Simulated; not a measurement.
The structure below was relaxed with r2SCAN, PAW, 500 eV (without spin-orbit coupling).

```yaml
crystal:
  lattice:
    - [5.47729, -1.60798, 0.00000]
    - [5.47729, 1.60798, 0.00000]
    - [-2.00690, 0.00000, 6.14461]
  atoms:
    - { symbol: Si, position: [0.66654, 0.66654, 0.90218] }
    - { symbol: C, position: [0.10909, 0.10909, 0.37695] }
    - { symbol: C, position: [0.89091, 0.89091, 0.62305] }
    - { symbol: Si, position: [0.33346, 0.33346, 0.09782] }
    - { symbol: Ta, position: [0.72765, 0.72765, 0.31382] }
    - { symbol: Ta, position: [0.27235, 0.27235, 0.68618] }
    - { symbol: Ta, position: [0.00000, 0.00000, 0.00000] }
    - { symbol: Ta, position: [0.50000, 0.50000, 0.50000] }
```

Q: Find the space group and the Wyckoff positions.

A: Space group C2/m (No. 12); a = 10.9546 Å, b = 3.2160 Å, c = 6.4640 Å, α = γ = 90.00°, β = 108.09°

| atom | site | symmetry | x | y | z |
|---|---|---|---|---|---|
| Si | 4i | m | 0.3335 | 0.0000 | 0.0978 |
| C | 4i | m | 0.1091 | 0.0000 | 0.3769 |
| Ta | 4i | m | 0.2724 | 0.0000 | 0.6862 |
| Ta | 2a | 2/m | 0.0000 | 0.0000 | 0.0000 |
| Ta | 2d | 2/m | 0.0000 | 0.5000 | 0.5000 |

Q: Describe the coordination.

A: The crystal has 16 atoms in its conventional cell. Lattice parameters: a = 10.9546 Å, b = 3.2160 Å, c = 6.4640 Å, α = 90.00°, β = 108.09°, γ = 90.00°. Si is surrounded by 2 Si at 2.468 Å and 6 Ta at 2.534–2.672 Å. C is coordinated by 6 Ta at 2.184–2.357 Å. Ta1 sees 3 C at 2.184–2.230 Å and 3 Si at 2.534–2.624 Å and 2 Ta at 2.808 Å and 7 Ta at 3.087–3.272 Å. Ta2 has 2 C at 2.357 Å and 4 Si at 2.651 Å and 6 Ta at 3.127–3.216 Å. Ta3 has 4 C at 2.288 Å and 2 Si at 2.672 Å and 8 Ta at 3.087–3.272 Å. (Neighbours: up to the widest gap in distance over summed covalent radii, below 1.35, at either atom; far metal-metal contacts left out.)

These are small ordered cells, not random alloys; other orderings at the same x differ. No phonon test of stability was made. The final runs are not spin-polarised. The cell was made from TaC by this change: x(Si) = 0.5, 8 atoms, C2/m.
